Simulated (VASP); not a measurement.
**SrO: stress against strain**

SrO (rock salt, Fm-3m, 17.625 Å³/atom and stress up to 0.06 GPa in the relaxed cell, cube axes along x, y and z) under an equal strain ε along x and y, with z held. PBE in VASP (plane waves, PAW), 600 eV, 10×10×10 Γ-centred mesh, Gaussian smearing 0.05 eV; ions are relaxed, or left where forces stay under 0.02 eV/Å, within the symmetry of each cell. Stress is positive for a compressed cell.

Here s stands for strain and y for stress xx.

| strain (%) | stress xx (GPa) |
|---|---|
| -1.50 | 3.40 |
| -1.00 | 2.16 |
| -0.50 | 1.01 |
| 0.00 | -0.06 |
| 0.50 | -1.07 |
| 1.00 | -2.00 |
| 1.50 | -2.87 |
| 3.00 | ? |

Taking a straight line for y over the 7 complete rows: Means: s 0, y 0.081. About the means, the sum of products is -14.605 and the sum of squares of s is 7.0000; the slope is their ratio. Least squares gives y = 0.081 - 2.0864·s. Residuals (row less fit): 0.189, -0.007, -0.114, -0.141, -0.108, 0.005, 0.179; standard error 0.150 (degrees of freedom: 5). The slope gives the elastic constants C11 + C12 = 209 ± 6 GPa (± standard error of the fit, which holds the terms cut off).

Problem. Estimate the missing y (s = 3.00); what did the run itself give?

Solution. y = 0.081 - 2.0864 × 3.0 = -6.178 GPa. The calculation gives -5.13 GPa, 1.048 GPa above the prediction (12.3 % of the range of y in the table). The row lies outside the fitted rows, so this is an extrapolation. From the scatter of the fitted rows alone, a prediction at this place has a standard error of 0.234 GPa, so the miss is 4.5 times that.

A polynomial of degree 2 through the 12 other runs of the series gives -5.03 there, so most of the miss is curvature that the fit leaves out. Rows are the converged runs of the series near zero and its far end, less any whose ions stayed unrelaxed beside relaxed ones; series whose fitted rows scatter by over a few per cent of the range, as at a crossing or softening among them, aren't shown in this form. Most that stay on the fit to the last digits aren't either.
